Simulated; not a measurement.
Consider a (110) superlattice of 7 layers of CaO and 7 of CdO (both in the rock salt type), in-plane lattice that of CaO; the cell holds Ca7O14Cd7. Offsets are the edge of CdO less that of CaO.

Levels used, each named beside its values: PBE (plane waves to 420 eV, PAW); HSE06 (plane waves to 420 eV, PAW); HSE06 with spin-orbit coupling (plane waves to 420 eV, PAW). Geometries and values that name no level are of the first. Values not marked SOC have no spin–orbit coupling; PBE gaps are too small against experiment. Its k-point mesh 9×7×2, Fermi–Dirac width 0.01 eV. HSE06 ran on meshes of its own (5×4×1, 6×4×6, 5×4×5); its edges and gaps are taken over the mesh and over extra points off it, mostly where PBE has its edges.

Q: Predict its period, gap and band alignment.

A: 
* **period**: 23.55 Å
* **in-plane lattice vector**: 3.416 Å
* **strain of bulk CdO held on this lattice, in plane and along the normal**: +1.33 %, then -1.31 %
* **PBE gap of the superlattice over the mesh and listed points off it**: 0.50 eV
* **HSE06 gap of the superlattice over the mesh and listed points off it**: 1.64 eV
* **HSE06+SOC gap of the superlattice over the mesh and listed points off it**: 1.63 eV
* **valence offset with the HSE06 line-up**: +0.40 eV
* **conduction offset with the HSE06 line-up**: -4.19 eV
* **valence offset (HSE06+SOC)**: +0.39 eV
* **conduction offset (HSE06+SOC)**: -4.19 eV
* **alignment (HSE06+SOC)**: type I (straddling)
